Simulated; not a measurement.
Take ZnS in the wurtzite structure (space group P6_3mc, No. 186; a = 3.845 Å, c = 6.305 Å) as the base. Axes: x lies along a and z along c of the hexagonal cell.

Level of theory: PBE, PAW, cutoff 420 eV, scalar-relativistic without spin-orbit coupling.

Now apply this change: uniaxial strain ε_xx = +0.60 %, all other strain components held at zero, atoms relaxed at fixed cell.

Predict the stress tensor and what it implies for the stiffness.

Stress of the strained cell less that of the base (GPa, compression positive):
```
  -0.68    0.00    0.00
   0.00   -0.30    0.00
   0.00    0.00   -0.23
```

Then −Δσ_ii/ε with ε = 0.0060 gives relaxed-ion elastic constants: C11 ≈ 114 GPa and C12 ≈ 51 GPa.

Whether these cells are dynamically stable was not tested.
